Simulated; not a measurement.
Adsorption energy and surface dipole of H2 on the 1x1 (01-12) surface of corundum (cut with top plane 2 O), one in a 1x1 cell, started at the site 'top Al', worked from the runs' numbers; total energies count from the potentials' own zero.

Host crystal: corundum, with a band gap (PBE, scalar-relativistic without spin-orbit coupling).

These are PBE with D3(BJ) dispersion (plane waves to 420 eV, PAW) values and carry that method's errors.

Slab: 32 atoms, 9.1 Å thick at the start under the adsorbate (thin: gaps and levels are the slab's own); k 4x4x1, smearing 0.01 eV, dipole-corrected; 14 atoms held, the rest relaxed; no symmetry held; no spin, no spin-orbit, no U. At the end no host atom lies within bonding distance. In D3-corrected PBE it is, or lies within 0.03 eV of, the lowest of the starts that converged.

| quantity | value |
|---|---|
| slab with the adsorbate | -16741.320 eV |
| clean slab, same cell and mesh | -16709.339 eV |
| reference, H2(g) | -31.747 eV |
| area of the cell | 24.92 Å² |
| change of the step from the bottom to the top vacuum level | -0.568 eV |

Question: What is the adsorption energy against this reference?

Answer: E(slab + adsorbate) − E(slab) − E(reference) = -0.23 eV, so in this state the adsorbate is more stable than in the reference, at a coverage of 4.01 a nm².

Question: What dipole does adsorption add to the slab along the outward normal (Helmholtz relation, ε₀ = 0.005526 e/(V·Å))?

Answer: p = −ε₀·A·ΔV = 0.078 e·Å = 0.38 D; its positive end points to the vacuum, which lowers the vacuum level.
